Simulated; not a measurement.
Cell of Zr-slab on GaN-ML (a run towards one local minimum of the spacing) (facing Zr atop Ga, held by symmetry; GaN-ML a predicted or substrate-bound sheet, here free; layers strained to one cell), atoms relaxed in a fixed cell:

```
CELL_PARAMETERS angstrom
      3.20705     0.00000     0.00000
     -1.60352     2.77738     0.00000
      0.00000     0.00000    28.78000
ATOMIC_POSITIONS crystal
  Ga 0.33333 0.66667 0.30790
  N  0.66667 0.33333 0.30557
  Zr 0.33333 0.66667 0.42707
  Zr 0.66667 0.33333 0.51098
  Zr 0.33333 0.66667 0.60259
  Zr 0.66667 0.33333 0.68675
```

The numbers are results of PBE+D3(BJ) (plane waves to 420 eV, PAW), not measurements. Scalar-relativistic, without spin–orbit coupling. Its k-point mesh 15×15×1, Fermi–Dirac width 0.05 eV. A dipole correction is on.

### Question
Give the plane-averaged electrostatic potential energy of an electron along the normal (the smooth PAW potential), about its mean over the cell, from 5 Å under the lowest atom to 5 Å over the highest.

### Answer
```tsv
z (Å)	V (eV)
3.885	5.28
4.029	5.28
4.173	5.28
4.461	5.28
4.605	5.28
4.749	5.28
4.893	5.28
5.180	5.28
5.324	5.27
5.468	5.27
5.612	5.27
5.756	5.27
6.044	5.26
6.188	5.25
6.332	5.23
6.476	5.21
6.619	5.18
6.907	5.07
7.051	4.96
7.195	4.81
7.339	4.59
7.627	3.73
7.771	2.94
7.915	1.69
8.058	-0.32
8.202	-3.26
8.490	-9.91
8.634	-12.31
8.778	-13.39
8.922	-12.98
9.210	-8.48
9.354	-5.41
9.497	-2.57
9.641	-0.28
9.785	1.52
10.073	3.41
10.217	3.80
10.361	3.94
10.505	3.89
10.793	3.17
10.936	2.49
11.080	1.54
11.224	0.25
11.368	-1.50
11.656	-7.06
11.800	-10.46
11.944	-13.52
12.088	-15.75
12.232	-16.85
12.519	-15.16
12.663	-12.62
12.807	-9.37
12.951	-5.96
13.239	-1.06
13.383	-0.01
13.527	0.24
13.671	-0.30
13.814	-1.66
14.102	-7.18
14.246	-10.59
14.390	-13.61
14.534	-15.75
14.822	-16.32
14.966	-14.68
15.110	-11.98
15.253	-8.64
15.397	-5.21
15.685	-0.36
15.829	0.83
15.973	1.37
16.117	1.28
16.405	-0.84
16.549	-3.08
16.692	-6.17
16.836	-9.64
16.980	-12.85
17.268	-16.57
17.412	-16.56
17.556	-15.25
17.700	-12.82
17.844	-9.63
18.131	-3.22
18.275	-1.15
18.419	-0.03
18.563	0.30
18.851	-1.41
18.995	-3.63
19.139	-6.73
19.283	-10.17
19.427	-13.30
19.714	-16.82
19.858	-16.71
20.002	-15.31
20.146	-12.83
20.434	-6.22
20.578	-3.22
20.722	-0.96
20.866	0.68
21.009	1.90
21.297	3.54
21.441	4.07
21.585	4.48
21.729	4.78
22.017	5.18
22.161	5.30
22.305	5.40
22.448	5.46
22.592	5.51
22.880	5.58
23.024	5.60
23.168	5.61
23.312	5.62
23.456	5.63
23.744	5.64
23.887	5.64
24.031	5.64
24.175	5.65
24.463	5.65
24.607	5.65
24.751	5.65
```
